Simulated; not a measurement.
LaOF (P4/nmm, No. 129, 6 atoms in the cell; start mp-7100), treated with PBEsol (PAW).

Settings: plane-wave cutoff 520 eV, 8×8×6 k mesh (along the axes of the cell as run), Fermi–Dirac smearing 0.01 eV, scalar-relativistic PAW data made under PBE.

Cell (relaxed at this level):

```
CELL_PARAMETERS angstrom
      4.04015     0.00000     0.00000
      0.00000     4.04015     0.00000
      0.00000     0.00000     5.77800
ATOMIC_POSITIONS crystal
  La 0.50000 0.00000 0.71610
  La 0.00000 0.50000 0.28390
  O  0.00000 0.00000 0.50000
  O  0.50000 0.50000 0.50000
  F  0.50000 0.50000 0.00000
  F  0.00000 0.00000 0.00000
```

Question: Estimate the band gap, Γ–Γ gap and bulk modulus B0 that the calculation returns.

Answer: 
band gap: 4.62 eV (on the SCF k mesh)
Γ–Γ gap: 5.30 eV
bulk modulus B0: 116 GPa

Note: the relaxation could not lower the start's symmetry, so the cell can be a saddle point above a distorted one; the bulk modulus is −V dP/dV from two relaxed cells at ±2 % in volume.

Spin–orbit coupling is not included.

Computed values are for the static lattice.

It cost around 70 core-seconds (rough) of CPU time.

A start named mp-… is a Materials Project structure, which need not be a measured phase.
